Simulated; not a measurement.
Functionals compared on the (0001) surface of wurtzite AlN (2x2 N adatom at H3; a constructed slab, bottom: 3 H on 4 bottom sites), in the program (plane waves, PAW). The structure was relaxed with PBE; the other rows are single points on it. Cutoff 420 eV.

Host crystal: wurtzite AlN, with a band gap (PBE, scalar-relativistic without spin-orbit coupling).

Model: 44-atom slab, 12.9 Å thick at the start with caps and adatoms (thin: gaps and levels are the slab's own), 4x4x1 mesh, Fermi-Dirac 0.01 eV, dipole correction, 23 atoms held, the rest relaxed; start symmetry kept, larger cells not searched; no spin, no spin-orbit, no U. These notes are the PBE run's.

```csv
functional,gap of the slab on its k-mesh (eV),highest filled level below the top vacuum level (eV),rough cost of the single point
PBE,0.67,5.64,–
RPBE,0.56,5.52,roughly 110 core-seconds
```

The program is a quantum-chemistry and plane-wave code.
